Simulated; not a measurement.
Start from CsPbBr3 in the cubic perovskite structure (space group Pm-3m, No. 221; a = 5.8721 Å).

Modification: a negative pressure, −1 GPa.

Levels (PAW): PBEsol (420 eV, without spin-orbit coupling); r2SCAN (500 eV, without spin-orbit coupling); HSE06 (420 eV, no spin-orbit coupling).

At the geometry relaxed with PBEsol, these levels gave the following band gaps, in shuffled order: (a) 2.35 eV, (b) 1.63 eV, (c) 2.11 eV.

Task: Match each gap to its level.

Result: (a) HSE06; (b) PBEsol; (c) r2SCAN.

Single points use the geometry relaxed with PBEsol. HSE06 was sampled on its mesh, a few special points and the semilocal edge points, so its gap is an upper bound. With Pb present, leaving out spin-orbit coupling can change the band edges. Load acts through the strain it causes; cell and atoms are relaxed under it. Whether these cells are dynamically stable was not tested. Many cubic perovskites are stable only at high temperature; tilts and polar distortions were not tested. This is not the structure that CsPbBr3 has at room temperature and ambient pressure.
